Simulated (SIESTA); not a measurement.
SIESTA run on CsPbI3 (Pnma, 20 atoms in the cell): relaxation of the atoms.

Level of theory: GGA PBE, numerical atomic orbitals DZP, PseudoDojo PBE standard norm-conserving potentials (rewritten from UPF to PSML) run with SIESTA.

```
CsPbI3
1.0
   10.54395     0.00000     0.00000
    0.00000     4.79867     0.00000
    0.00000     0.00000    17.85089
Cs Pb I
4 4 12
Direct
  0.08128   0.75000   0.67212
  0.91872   0.25000   0.32788
  0.41872   0.25000   0.17212
  0.58128   0.75000   0.82788
  0.16185   0.25000   0.93922
  0.83815   0.75000   0.06078
  0.33815   0.75000   0.43922
  0.66185   0.25000   0.56078
  0.33721   0.75000   0.00204
  0.66279   0.25000   0.99796
  0.16279   0.25000   0.50204
  0.83721   0.75000   0.49796
  0.02927   0.25000   0.11231
  0.97073   0.75000   0.88769
  0.47073   0.75000   0.61231
  0.52927   0.25000   0.38769
  0.29632   0.25000   0.78731
  0.70368   0.75000   0.21269
  0.20368   0.75000   0.28731
  0.79632   0.25000   0.71269
```

Reference input (self-consistent single point, DFT, GGA PBE, numerical atomic orbitals DZP, PseudoDojo PBE standard norm-conserving potentials (rewritten from UPF to PSML)): XC.functional = GGA; XC.authors = PBE; potentials = PseudoDojo PBE standard; PAO.BasisSize = DZP; PAO.EnergyShift = 0.005 Ry; MeshCutoff = 300 Ry; kgrid.MonkhorstPack = 2 3 1; OccupationFunction = FD; ElectronicTemperature = 10 K; MaxSCFIterations = 150; SCF.Mixer.Method = Broyden; SCF.Mixer.Weight = 0.2. This run's input differs from it in these lines:

```diff
@@ -60,2 +60,5 @@
 Diag.ParallelOverK           true
+MD.TypeOfRun                 Broyden
+MD.Steps                     40
+MD.MaxForceTol               0.02 eV/Ang
 WriteForces                  true
```

Output, abridged:

```
        iscf     Eharris(eV)        E_KS(eV)     FreeEng(eV)     dDmax    Ef(eV) dHmax(eV)
   scf:    1   -14393.355492   -14386.336588   -14386.336588  0.569072 -4.320863  4.796189
   scf:    2   -14390.178891   -14388.574333   -14388.574333  0.040962 -4.521579  2.420194
   scf:    3   -14389.483304   -14389.168853   -14389.168853  0.047269 -4.826118  0.699037
   scf:    4   -14389.308831   -14389.254312   -14389.254312  0.035344 -5.111654  0.213106
   scf:    5   -14389.254899   -14389.257763   -14389.257763  0.014449 -5.215155  0.094537
   scf:    6   -14389.262876   -14389.261648   -14389.261648  0.002212 -5.217315  0.031760
   [... lines left out ...]
   scf:    8   -14389.262075   -14389.262039   -14389.262039  0.000632 -5.235186  0.003258
   scf:    9   -14389.262051   -14389.262046   -14389.262046  0.000415 -5.234877  0.001600
   scf:   10   -14389.262049   -14389.262048   -14389.262048  0.000302 -5.234666  0.001276
   scf:   11   -14389.262049   -14389.262048   -14389.262048  0.000229 -5.234526  0.000914
   scf:   12   -14389.262049   -14389.262049   -14389.262049  0.000163 -5.234420  0.000632
   scf:   13   -14389.262049   -14389.262049   -14389.262049  0.000113 -5.234335  0.000433
   scf:   14   -14389.262049   -14389.262049   -14389.262049  0.000069 -5.234298  0.000314
SCF Convergence by DM+H criterion
max |DM_out - DM_in|         :     0.0000689195
max |H_out - H_in|      (eV) :     0.0003143360
SCF cycle converged after 14 iterations

Using DM_out to compute the final energy and forces

siesta: E_KS(eV) =           -14389.2620

siesta: E_KS - E_eggbox =    -14389.2620

siesta: Atomic forces (eV/Ang):
     1   -0.008150   -0.000000   -0.007889
     2    0.008150   -0.000000    0.007889
     3    0.008150    0.000000   -0.007889
   [... 17 lines left out ...]
   Tot    0.000000   -0.000000    0.000000
   Max    0.266046
   Res    0.120296    sqrt( Sum f_i^2 / 3N )
   Max    0.266046    constrained

Stress tensor Voigt[x,y,z,yz,xz,xy] (kbar):      -12.10      -14.24      -13.62       -0.00        0.00       -0.00
(Free)E + p*V (eV/cell)   -14381.7541
Target enthalpy (eV/cell)   -14389.2620

   [... lines left out ...]
outcell: Cell volume (Ang**3)        :    903.1997
        iscf     Eharris(eV)        E_KS(eV)     FreeEng(eV)     dDmax    Ef(eV) dHmax(eV)
siesta: FreeEng =    -14389.341855
   [... lines left out ...]
siesta:    -0.005231    0.000000    0.000000
siesta:     0.000000   -0.006771    0.000000
siesta:     0.000000    0.000000   -0.005427

siesta: Cell volume =        903.199717 Ang**3

siesta: Pressure (static):
siesta:                Solid            Molecule  Units
siesta:           0.00006328          0.00006411  Ry/Bohr**3
siesta:           0.00580991          0.00588622  eV/Ang**3
siesta:           9.30850786          9.43076773  kBar
```

The run converged. 

Summary of the result:
Free energy E − TS: -14389.3419 eV
Top of the valence band (on the code's own zero): -5.59 eV
Gap on the k-point mesh: 2.54 eV
Pressure: 0.93 GPa
Largest force (vector length): 0.011 eV/Å
Relaxation steps: 11

The starting cell comes from a database of computed structures (which also holds hypothetical and non-ambient phases and stackings), without a prior relaxation at this level. Its lattice was rescaled by a random factor within 2.5 % of one. Spin-orbit coupling is off. Values carry the incompleteness of an atom-centred basis. The basis of the alkali or alkaline-earth atoms may lack their empty d shell, which can raise the gap.

Cost on one core of a shared machine: roughly 20 min.
